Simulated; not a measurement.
Defect migration in 4H silicon carbide: interstitial F, charge state -1. The step: F moves alone to another site; the atom moves 2.54 Å along (0.00, 0.00, 0.25) of the unit cell; the moving atom starts with neighbours 3 C at 2.27, 3 C at 2.30; 3 Si at 1.89 Å and ends with 3 C at 2.28, 3 C at 2.29; Si at 1.88, 3 Si at 1.91 Å. DFT values are from the program (plane-wave PAW, 420 eV unless said) in a cell of 72 host sites, spin-restricted, static, with no finite-size correction. The charge state is imposed; whether it is stable for some Fermi level was not computed. Sites that were not tried may lie lower. For the PBE band: the program found a first-order saddle point.

```
Level                                                                      Forward barrier (eV)  Cost of the band or of the saddle's single point
-------------------------------------------------------------------------  --------------------  ------------------------------------------------
CHGNet universal potential (has no charge state), its own band                             1.45                                                 -
PBE, the Γ point alone, band relaxed                                                       2.89                    around 10 core-minutes (rough)
PBE, a 2×2×2 k-point mesh shifted by half a step along c, same geometries                  3.21                           roughly 60 core-seconds
r2SCAN at 500 eV, the Γ point alone, same geometries                                        [?]                           roughly 30 core-seconds
```

Task: What belongs in the gaps?

Result: 
- r2SCAN at 500 eV, the Γ point alone, same geometries, Forward barrier (eV): 3.07

At the Γ point alone and the same geometries, HSE06 less PBE is +0.18 eV for this barrier.

The program is a code for electronic structure.
